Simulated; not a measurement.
Starting structure for Cl on the unreconstructed (0001) surface of Nb2AlC (top plane Al), one in a 1x1 cell, started at the site 'top Al'.

```
CELL_PARAMETERS angstrom
      3.11756     0.00000     0.00000
     -1.55878     2.69988     0.00000
      0.00000     0.00000    33.00000
ATOMIC_POSITIONS crystal
  Al 0.33333 0.66667 0.28941
  Nb 0.66667 0.33333 0.35691
  C  0.00000 0.00000 0.39442
  Nb 0.33333 0.66667 0.43186
  Al 0.66667 0.33333 0.50000
  Nb 0.33333 0.66667 0.56814
  C  0.00000 0.00000 0.60558
  Nb 0.66667 0.33333 0.64309
  Al 0.33333 0.66667 0.71059
  Cl 0.33333 0.66667 0.77968
```

Calculation: PBE (plane waves to 420 eV, PAW).

Slab: 10 atoms, 13.9 Å thick at the start under the adsorbate; k 10x10x1, smearing 0.1 eV, dipole-corrected; 4 atoms held, the rest relaxed; start symmetry kept, larger cells not searched; no spin, no spin-orbit, no U, no dispersion correction.

Problem. Give the relaxed structure and the energy gained.

Solution. the energy falls by 0.17 eV. Largest moves (Å, atoms counted from 1):

| atom | Δx | Δy | Δz |
|---|---|---|---|
| Cl10 | 0.00 | 0.00 | -0.20 |
| Al9 | 0.00 | 0.00 | -0.02 |

Path of the relaxation:

| step | E − E_final (eV) | largest force component (eV/Å) |
|---|---|---|
| 1 | 0.174 | 1.570 |
| 2 | 0.090 | 1.648 |
| 3 | 0.006 | 0.355 |
| 4 | 0.000 | 0.075 |
| 5 | 0.000 | 0.022 |
